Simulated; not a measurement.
Antifluorite K₂S was calculated with r²SCAN0 (PAW).

Run with plane-wave cutoff 600 eV, 6×6×6 k mesh, scalar-relativistic PAW data made under PBE.

Computed at the level's own relaxed cell.

Problem. Give the computed Young modulus, Voigt–Reuss–Hill bulk modulus, elastic constant C12, elastic constant C11 and elastic constant C44.

Solution. 
Young modulus: 26.3 GPa
Voigt–Reuss–Hill bulk modulus: 20.8 GPa
elastic constant C12: 13.1 GPa
elastic constant C11: 36.3 GPa
elastic constant C44: 9.35 GPa

Elastic constants are with the ions relaxed.

Computed values are for the static lattice.

It cost very roughly 2.1 core-hours of CPU time.

The program is a quantum-chemistry and plane-wave code.
